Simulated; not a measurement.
Element substitutions in KI

Take KI in the rock salt structure (space group Fm-3m, No. 225) as the base.

```
KI
1.0
    0.00000     3.54640     3.54640
    3.54640     0.00000     3.54640
    3.54640     3.54640     0.00000
K I
1 1
Direct
  0.00000   0.00000   0.00000
  0.50000   0.50000   0.50000
```

Each row replaces one element on all its sites; cell and atoms are relaxed.

Calculations: Kohn–Sham DFT with the r2SCAN functional, run with PAW and 500 eV plane waves, spin-orbit coupling left out, earlier PAW set.

| case | band gap | shortest interatomic distance |
|---|---|---|
| base | 4.58 eV | 3.546 Å |
| I → Cl | [?] | [?] |
| I → Te | zero | [?] |
| K → Ca | zero | 3.172 Å |

Complete the table.


- I → Cl, band gap: 5.83 eV
- I → Cl, shortest interatomic distance: 3.146 Å
- I → Te, shortest interatomic distance: 3.528 Å

With I present, leaving out spin-orbit coupling can change the band edges. Stability against distortions was not tested. As relaxed here, KTe and CaI are hypothetical phases, not in the database extracts checked. All final runs are without spin polarisation. An odd electron count without spin: KTe and CaI.
